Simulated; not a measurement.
The reference is V3Ge in the A15 (Cr3Si type) structure (space group Pm-3n, No. 223; a = 4.7045 Å).

Method: Kohn–Sham DFT with the PBEsol functional, run with PAW and 420 eV plane waves, no spin-orbit coupling.

For the base:

- Lattice parameter a = 4.705 Å

Modification: a negative pressure, −2 GPa.

Task: Predict the new lattice parameter a.

Result: The lattice parameter a grows by 0.016 Å to 4.721 Å.

Load acts through the strain it causes; cell and atoms are relaxed under it. Whether these cells are dynamically stable was not tested. Starting moments died away, wholly or in part, for the base; another magnetic solution may exist. All final runs are without spin polarisation.
